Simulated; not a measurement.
Take NaI in the rock salt structure (space group Fm-3m, No. 225) as the base.

```yaml
crystal:
  lattice:
    - [0.00000, 3.26405, 3.26405]
    - [3.26405, 0.00000, 3.26405]
    - [3.26405, 3.26405, 0.00000]
  atoms:
    - { symbol: Na, position: [0.00000, 0.00000, 0.00000] }
    - { symbol: I, position: [0.50000, 0.50000, 0.50000] }
```

Cartesian axes are those of the cell as printed.

Method: PBE (PAW, scalar-relativistic without spin-orbit coupling).

It is then changed as follows: every lattice vector is stretched by 1.50 %; the atoms relax in the strained cell.

Question: Predict the stress tensor and what it implies for the stiffness.

Answer: Stress of the strained cell less that of the base (GPa, compression positive):
```
  -0.61    0.00    0.00
   0.00   -0.61    0.00
   0.00    0.00   -0.61
```

Then B = −ΔP/(ΔV/V₀) with ΔV/V₀ = 0.0457 gives secant stiffness values (nonlinear terms included at this strain): B ≈ 13 GPa.

Stability against distortions was not tested.
